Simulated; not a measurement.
## InSb under a change: uniaxial strain ε_zz = +0.50 %

The reference is InSb in the zinc blende structure (space group F-43m, No. 216; a = 6.450 Å). Axes: x, y, z lie along the cube axes.

It is then changed as follows: uniaxial strain ε_zz = +0.50 %, all other strain components held at zero; the atoms relax in the strained cell.

Method: Kohn–Sham DFT with the LDA functional, run with PAW and 420 eV plane waves, no spin-orbit coupling. k-mesh 13×13×13 (Γ-centred); smearing 0.05 eV (Fermi–Dirac).

| quantity | base | changed | shift |
|---|---|---|---|
| volume per atom | 33.54 Å³ | 33.70 Å³ | +0.168 Å³ |
| space group | F-43m (No. 216) | I-4m2 (No. 119) | – |
| shortest interatomic distance | 279.3 pm | 279.7 pm | +0.47 pm |
| energy relative to the base (free energy F) | 0 meV/atom | +0.2 meV/atom | +0.2 meV/atom |
| pressure (mean of the normal stresses, compression positive) | 0.0 GPa | -0.2 GPa | -0.2 GPa |
| band gap | zero | zero | – |
| stress (xx, yy, zz, yz, xz, xy; compression positive) (rough) | – | (-0.2, -0.2, -0.3, 0.0, 0.0, 0.0) GPa | – |

Final structure:

```yaml
crystal:
  lattice:
    - [0.00000, 3.22485, 3.24097]
    - [3.22485, 0.00000, 3.24097]
    - [3.22485, 3.22485, 0.00000]
  atoms:
    - { symbol: In, position: [0.00000, 0.00000, 0.00000] }
    - { symbol: Sb, position: [0.25000, 0.25000, 0.25000] }
```

Without a gap, stresses and small strain energies can depend on the k-mesh; the strained cell was run on the 13×13×13 mesh only. With Sb present, leaving out spin-orbit coupling can change the band edges. Stability against distortions was not tested. All final runs are without spin polarisation. A zero or small gap of InSb can be the functional's error rather than a property of the material.
